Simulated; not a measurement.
**A computed series for BiOF: pressure series**

Start from BiOF (space group P4/nmm, No. 129; a = 3.737 Å, c = 6.163 Å).

Cell and atoms are relaxed at each pressure.

Levels (PAW): PBEsol (420 eV, without spin-orbit coupling); HSE06 (420 eV, no spin-orbit coupling).

Band gaps by level, all at the geometries relaxed with PBEsol:

| case | PBEsol | HSE06 |
|---|---|---|
| base | 3.17 eV | 4.53 eV |
| pressure −2 GPa | 3.11 eV | ? |
| pressure −1 GPa | 3.14 eV | ? |
| pressure 0.7 GPa | 3.19 eV | 4.55 eV |
| pressure 1.5 GPa | 3.21 eV | ? |
| pressure 3 GPa | 3.26 eV | 4.62 eV |
| pressure 5 GPa | 3.31 eV | 4.67 eV |
| pressure 10 GPa | 3.43 eV | ? |

Task: What belongs in the blanks?

Result: 
- pressure −2 GPa, HSE06: 4.47 eV
- pressure −1 GPa, HSE06: 4.50 eV
- pressure 1.5 GPa, HSE06: 4.58 eV
- pressure 10 GPa, HSE06: 4.80 eV

Single points use the geometry relaxed with PBEsol. The hybrid gap comes from the SCF mesh plus the semilocal run's edge points and a few special points and is an upper bound. With Bi present, leaving out spin-orbit coupling can change the band edges. Load acts through the strain it causes; cell and atoms are relaxed under it. Whether these cells are dynamically stable was not tested. No other phases were tried under pressure.
